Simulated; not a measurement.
Given:

End structure of F on the 1x1 (001) (indexed on the two-atom tetragonal cell) surface of TiAl (cut with top plane Al), one in a 2x2 cell, started at the site 'bridge Al-Al (span 2.8 Å)':

```
CELL_PARAMETERS angstrom
      5.65099     0.00000     0.00000
      0.00000     5.65099     0.00000
      0.00000     0.00000    27.50000
ATOMIC_POSITIONS crystal
  Al 0.00000 0.00000 0.35580
  Al 0.00000 0.50000 0.35580
  Al 0.50000 0.00000 0.35580
  Al 0.50000 0.50000 0.35580
  Ti 0.25000 0.25000 0.42511
  Ti 0.25000 0.75000 0.42511
  Ti 0.75000 0.25000 0.42511
  Ti 0.75000 0.75000 0.42511
  Al 0.00000 0.99719 0.50010
  Al 0.00000 0.50281 0.50010
  Al 0.50000 0.99735 0.50017
  Al 0.50000 0.50265 0.50017
  Ti 0.24752 0.25000 0.57385
  Ti 0.24808 0.75000 0.57699
  Ti 0.75248 0.25000 0.57385
  Ti 0.75192 0.75000 0.57699
  Al 0.00000 0.00871 0.64609
  Al 0.00000 0.49129 0.64609
  Al 0.50000 0.00338 0.64221
  Al 0.50000 0.49662 0.64221
  F  0.00000 0.25000 0.69553
```

Set-up: 21 atoms, 7.9 Å thick at the start under the adsorbate (thin: gaps and levels are the slab's own); mesh 5x5x1; 0.1 eV smearing; dipole correction on; 8 atoms held, the rest relaxed; start symmetry kept, larger cells not searched; no spin, no spin-orbit, no U, no dispersion correction. At the end it is bonded to 2 Al. In PBE it is, or lies within 0.03 eV of, the lowest of the starts that converged.

A negative adsorption energy means that the adsorbate is more stable on the surface than in its reference.

Task: Predict the adsorption energy against ½ F2(g) from PBE.

Result: -4.42 eV

Task: Predict the work function of the top face from PBE.

Result: 4.12 eV

Task: What is the computed change of the step from the bottom to the top vacuum level, against the clean slab (PBE)?

Result: 0.011 eV
